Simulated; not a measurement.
**RbVN2, response to strain**

Take RbVN$_{2}$ (space group I-42d, No. 122; a = 5.738 Å, c = 8.173 Å; a cell from a computed database, its experimental status unchecked) as the base. Axes: x, y, z lie along a, b, c of the conventional cell.

Strains are applied to the cell and any free atomic positions relax; under biaxial strain the out-of-plane vector relaxes too; under stress the whole cell relaxes.

Level of theory: PBEsol, PAW, 420 eV (no SOC).

Notes on the quantities. energy relative to the base: free energy F.

| case | energy relative to the base | band gap | electron mass | gap character | volume per atom |
|---|---|---|---|---|---|
| base | 0 meV/atom | 0.67 eV | 0.63 mₑ along k, 0.32 mₑ across (off the special points) | indirect, Γ → k = (0.125, 0.125, -0.125) in the run's primitive reciprocal basis | 16.82 Å³ |
| biaxial strain −3.12 %, plane normal [001], relaxed out of plane | +11 meV/atom | 0.64 eV | 0.48 mₑ along k, 0.31 mₑ across (off the special points) | indirect, Γ → k = (0, 0, 0.125) in the run's primitive reciprocal basis | 16.30 Å³ |
| biaxial strain −2.02 %, plane normal [001], relaxed out of plane | +4.5 meV/atom | 0.66 eV | 0.51 mₑ along k, 0.31 mₑ across (off the special points) | indirect, Γ → k = (0, 0, 0.125) in the run's primitive reciprocal basis | 16.48 Å³ |
| biaxial strain −1.23 %, plane normal [001], relaxed out of plane | +1.6 meV/atom | 0.66 eV | 0.55 mₑ along k, 0.31 mₑ across (off the special points) | indirect, Γ → k = (0, 0, 0.125) in the run's primitive reciprocal basis | 16.61 Å³ |
| biaxial strain −1.11 %, plane normal [001], relaxed out of plane | +1.3 meV/atom | 0.67 eV | 0.56 mₑ along k, 0.32 mₑ across (off the special points) | indirect, Γ → k = (0, 0, 0.125) in the run's primitive reciprocal basis | 16.63 Å³ |
| biaxial strain +1.83 %, plane normal [001], relaxed out of plane | +3.2 meV/atom | 0.64 eV | 0.57 mₑ along k, 0.25 mₑ across (off the special points) | indirect, Γ → Γ–M (17 % along) | 17.18 Å³ |
| uniaxial strain ε_xx = −5.41 % | +21 meV/atom | 0.67 eV | 0.31 mₑ along x, 0.35 mₑ along y, 0.52 mₑ along z (off the special points) | indirect, Γ → k = (0.125, 0.125, -0.125) in the run's primitive reciprocal basis | 15.91 Å³ |
| tensor shear ε_xy = +2.67 % | … | … | – | indirect, Γ → k = (0.125, 0.125, -0.125) in the run's primitive reciprocal basis | 16.81 Å³ |
| uniaxial stress, 1 GPa compression along x | +0.5 meV/atom | 0.66 eV | 0.59 mₑ along k, 0.32 mₑ across (off the special points) | indirect, Γ → k = (0.125, 0.125, -0.125) in the run's primitive reciprocal basis | 16.74 Å³ |

### Question
What belongs in the blanks?

### Answer

- tensor shear ε_xy = +2.67 %, energy relative to the base: +4.2 meV/atom
- tensor shear ε_xy = +2.67 %, band gap: 0.62 eV

Masses are band curvatures over ±0.01 Å⁻¹ around the edge. Along k means along the line from Γ to the band edge. Stability under load was not tested beyond the relaxation. Starting moments died away, wholly or in part, for the base; another magnetic solution may exist. The final runs are not spin-polarised. k-point labels follow each cell's own Brillouin zone.
